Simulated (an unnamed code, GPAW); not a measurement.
A GPAW input for a self-consistent single point of SrAsPt (P1, 6 atoms in the cell) (DFT LDA (Perdew-Wang 92), plane waves, GPAW PAW datasets LDA (gpaw-data 1.0.1)):

```python
from ase import Atoms
from ase.units import GPa
from gpaw import GPAW

atoms = Atoms(['Sr', 'Sr', 'As', 'As', 'Pt', 'Pt'],
              cell=[[4.285184, 0.000000, 0.000000],
                    [-2.142592, 3.711078, 0.000000],
                    [0.000000, 0.000000, 9.122413]],
              scaled_positions=[[-0.002019, 0.002027, 0.496013],
                                [-0.002743, 0.000429, -0.003122],
                                [0.338776, 0.668890, 0.748251],
                                [0.673398, 0.340988, 0.246787],
                                [0.324291, 0.665930, 0.257678],
                                [0.668296, 0.321737, 0.754394]],
              pbc=True)

calc = GPAW(mode={'name': 'pw', 'ecut': 550},
            xc='LDA',
            kpts=(7, 7, 3),
            occupations={'name': 'fermi-dirac', 'width': 0.1},
            nbands=-12,
            convergence={'forces': 0.001},
            symmetry={'symmorphic': False, 'tolerance': 0.0005},
            maxiter=100)

atoms.calc = calc

energy = atoms.get_potential_energy()
print('Energy (eV):', round(energy, 6))
forces = atoms.get_forces()
print('Forces (eV/Ang):')
print(forces.round(5))
stress = atoms.get_stress()
print('Stress (GPa, Voigt):', (stress / GPa).round(4))
```

**Question.** Write the same calculation as an input for the unnamed code.

**Answer.** This is the input that was run; spellings and numerical settings could be chosen otherwise.

Unnamed-code input:
```yaml
crystal:
  lattice:
    - [4.285184, 0.000000, 0.000000]
    - [-2.142592, 3.711078, 0.000000]
    - [0.000000, 0.000000, 9.122413]
  atoms:
    - { symbol: Sr, position: [-0.002019, 0.002027, 0.496013] }
    - { symbol: Sr, position: [-0.002743, 0.000429, -0.003122] }
    - { symbol: As, position: [0.338776, 0.668890, 0.748251] }
    - { symbol: As, position: [0.673398, 0.340988, 0.246787] }
    - { symbol: Pt, position: [0.324291, 0.665930, 0.257678] }
    - { symbol: Pt, position: [0.668296, 0.321737, 0.754394] }
basis:
  ecutwfc: 420.0
kpoints:
  mp_grid: { grid: [7, 7, 3] }
hamiltonian:
  xc: lda
  pseudopotentials: { paw: { folder: ./paw }, kind: paw }
scf:
  occupations: { method: fermi_dirac, width: 0.1 }
output:
  forces: true
  eigenvalues: true
  stress: true
```

Basis, cutoffs, solver keys and any potentials are the target program's own. This input uses DFT, LDA (PW92), plane waves, PAW files made with PBE. LDA parametrisations can differ slightly between programs.

The starting cell comes from a database of computed structures (which also holds hypothetical and non-ambient phases and stackings), without a prior relaxation at this level. Its lattice was rescaled by a random factor within 2.5 % of one. For this run, on top of that: atoms moved at random.
